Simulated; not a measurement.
Consider this model of amorphous Si$_{26}$O$_{46}$.

```
CELL_PARAMETERS angstrom
     10.31441    -0.20319    -0.12566
     -0.20319     9.80643     0.08752
     -0.12566     0.08752    10.40393
ATOMIC_POSITIONS crystal
  Si 0.23378 0.43746 0.08651
  Si 0.26150 0.56136 0.58430
  Si 0.82840 0.67426 0.04859
  Si 0.16846 0.80862 0.70301
  Si 0.62167 0.90153 0.98734
  Si 0.11188 0.68865 0.95994
  Si 0.58591 0.04208 0.43939
  Si 0.52198 0.47130 0.67170
  Si 0.77103 0.13964 0.53553
  Si 0.22717 0.07930 0.34521
  Si 0.13472 0.09703 0.69817
  Si 0.03826 0.14970 0.89114
  Si 0.83203 0.68855 0.35085
  Si 0.12054 0.40809 0.37270
  Si 0.80166 0.44621 0.54601
  Si 0.25949 0.14004 0.05853
  Si 0.36525 0.21173 0.55439
  Si 0.66545 0.42894 0.93916
  Si 0.34008 0.88057 0.93010
  Si 0.55540 0.67487 0.33153
  Si 0.75185 0.13573 0.84389
  Si 0.04261 0.36762 0.70517
  Si 0.67862 0.07289 0.23473
  Si 0.51197 0.52474 0.16371
  Si 0.93354 0.97898 0.36041
  Si 0.41843 0.87480 0.48495
  O  0.09338 0.94210 0.64790
  O  0.24836 0.50061 0.43984
  O  0.74089 0.79948 0.99895
  O  0.30084 0.86358 0.77835
  O  0.25131 0.21869 0.43514
  O  0.65800 0.48955 0.59371
  O  0.78591 0.54049 0.96205
  O  0.89021 0.08679 0.90295
  O  0.08400 0.71696 0.80594
  O  0.82149 0.63774 0.20260
  O  0.41303 0.58562 0.63936
  O  0.64666 0.01225 0.87004
  O  0.07349 0.04686 0.32349
  O  0.86011 0.56016 0.44539
  O  0.29251 0.94885 0.41311
  O  0.71461 0.27754 0.91116
  O  0.48393 0.16198 0.47243
  O  0.76321 0.15875 0.69051
  O  0.29542 0.11141 0.20857
  O  0.29029 0.12295 0.66673
  O  0.48409 0.82308 0.95044
  O  0.20379 0.71522 0.58225
  O  0.55564 0.69034 0.17180
  O  0.88861 0.04232 0.49540
  O  0.97934 0.72023 0.03023
  O  0.56449 0.47417 0.82390
  O  0.28649 0.30040 0.01931
  O  0.53964 0.50440 0.32179
  O  0.22937 0.79345 0.01116
  O  0.68948 0.74164 0.39267
  O  0.36170 0.52820 0.12389
  O  0.43201 0.73655 0.39771
  O  0.03274 0.31586 0.85664
  O  0.17274 0.46519 0.68303
  O  0.79036 0.29710 0.47862
  O  0.10415 0.11145 0.03068
  O  0.14982 0.53150 0.98756
  O  0.43397 0.33554 0.63457
  O  0.34220 0.04133 0.97015
  O  0.60607 0.99045 0.11673
  O  0.15428 0.39814 0.21614
  O  0.58821 0.42269 0.07500
  O  0.94001 0.81228 0.37247
  O  0.90832 0.44161 0.66570
  O  0.05754 0.22410 0.62541
  O  0.82719 0.01291 0.24589
```

Methods: PBE, scalar-relativistic without spin-orbit coupling; r2SCAN, scalar-relativistic without spin-orbit coupling; HSE06, scalar-relativistic without spin-orbit coupling; PBE0, scalar-relativistic without spin-orbit coupling. Neutral PBE cell, which sets geometry, pressure and energy: sampling: a 2×2×2 Γ-centred mesh; Fermi-Dirac width 0.02 eV; no spin polarisation. The usual formal charges leave 12 electrons over, so the level spacing at the Fermi energy parts defect or band states and needn't be the band gap. Exact exchange is cut at the faces of this 10 Å cell, which leaves hybrid gaps a finite-size error.

Preparation: random packing, a CHGNet melt and quench, and a DFT relaxation. O atoms were pushed apart under 1.9 Å during the dynamics, to hinder bonds among them. The hot cell started wider than the set density and was brought back towards it in steps. It is the lowest in DFT energy of 2 quenches. It is a model cell: composition and starting density were chosen by hand, and all elements were melted together. No dispersion term was used. Cooling ran many orders faster than in experiment, which tends to leave more defects and strain. Values belong to this one cell and scatter from quench to quench. The volume was held where the preparation left it and the shape relaxed.

**Question.** Give the pressure, the energy against reference phases and the spacing of the highest filled and lowest empty levels.

**Answer.** 
- Pressure on a 2×2×2 Γ-centred mesh = 1.97 GPa
- Largest force and stress component on that mesh (the relaxation ran on the zone centre alone) = 0.03 eV/Å and 2.0 GPa
- Energy relative to alpha cristobalite + silicon (lowest mix at this level among the phases computed, not always the ambient ones) = 17.9 kJ/mol of atoms
- Level spacing at the Fermi energy on a 2×2×2 Γ-centred mesh (PBE) = 1.26 eV
- Level spacing at the Fermi energy at the zone centre (PBE) = 1.29 eV
- Level spacing at the Fermi energy at the zone centre (r2SCAN) = 1.83 eV
- Level spacing at the Fermi energy at the zone centre (HSE06) = 2.31 eV
- Level spacing at the Fermi energy at the zone centre (PBE0) = 3.06 eV
- Distance between the nearest levels spread over more than a fifth of the atoms or a third of the atoms of their main element (six at least) (PBE, zone centre) = 4.45 eV

**Question.** At PBE and the zone centre, how localised are the states just below and above the Fermi level (participation number: the atoms over which a state spreads)?

**Answer.** The highest filled state is spread over 6.2 atoms' worth, largest on Si26, with weights by element (charge in smoothed Voronoi cells) Si 0.71, O 0.29. The lowest empty state is spread over 5.4 atoms' worth, largest on Si23, with weights by element (charge in smoothed Voronoi cells) Si 0.73, O 0.27.

At PBE the levels at both edges of the gap are localised (band-tail or defect states), and the nearest spread-out levels lie 4.5 eV apart at the zone centre.

Bonds are counted up to Si-Si 2.60 Å, Si-O 1.90 Å, O-O 1.58 Å. Two cations that share two anions don't count as bonded, nor two that share one unless they lie closer than Si-Si 2.38 Å.

Added carriers, by PBE, scalar-relativistic without spin-orbit coupling on the zone centre alone. Charged cells keep the cell fixed and stand in a uniform background, with no image correction, at a width of 0.01 eV; where the count is odd the moment is locked at 1 μB, unless the neutral cell bore moments. Each starts from the undistorted neutral geometry alone. PBE's self-interaction favours spread-out carriers, so it can miss traps that a hybrid finds.

**Question.** What happens at PBE when the cell takes an extra electron and the atoms relax?

**Answer.** Relaxation lowers the charged cell by 0.51 eV. The largest moves are Si23 0.29 Å, Si7 0.17 Å, Si26 0.13 Å, O43 0.12 Å. The level that holds the added charge spreads over 5.7 atoms' worth, most on Si23 (weight 0.29): a localised (trapped) carrier, which neighbours of that atom can share. No bond crosses its cut-off with a change of over 0.15 Å. Made neutral again at that geometry, the cell lies +0.46 eV from the neutral start.

**Question.** What happens at PBE when the cell takes a hole and the atoms relax?

**Answer.** Relaxation lowers the charged cell by 0.46 eV. The largest moves are Si23 0.34 Å, Si7 0.19 Å, Si26 0.12 Å, O48 0.10 Å. The level that was emptied spreads over 5.9 atoms' worth, most on Si26 (weight 0.27): a localised (trapped) carrier, which neighbours of that atom can share. No bond crosses its cut-off with a change of over 0.15 Å. Made neutral again at that geometry, the cell lies +0.53 eV from the neutral start.

A PBE run started with 1 μB on atoms that lack a bond or may hold spare charge lost its moments; other starts weren't tried.
